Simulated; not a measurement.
The parent structure is ZnSe in the zinc blende structure (space group F-43m, No. 216).

```yaml
crystal:
  lattice:
    - [0.00000, 2.86650, 2.86650]
    - [2.86650, 0.00000, 2.86650]
    - [2.86650, 2.86650, 0.00000]
  atoms:
    - { symbol: Zn, position: [0.00000, 0.00000, 0.00000] }
    - { symbol: Se, position: [0.25000, 0.25000, 0.25000] }
```

Cartesian axes are those of the cell as printed.

Computed with PBE, PAW, 420 eV (without spin-orbit coupling).

Now apply this change: the cell is stretched by 1.50 % along z with no lateral relaxation, atoms relaxed at fixed cell.

Q: Predict the stress tensor and what it implies for the stiffness.

A: Stress of the strained cell less that of the base (GPa, compression positive):
```
  -0.64    0.00    0.00
   0.00   -0.64    0.00
   0.00    0.00   -1.17
```

Then −Δσ_ii/ε with ε = 0.0150 gives secant stiffness values (nonlinear terms included at this strain): C33 ≈ 78 GPa, C13 ≈ 43 GPa and C23 ≈ 43 GPa.

Stability against distortions was not tested.
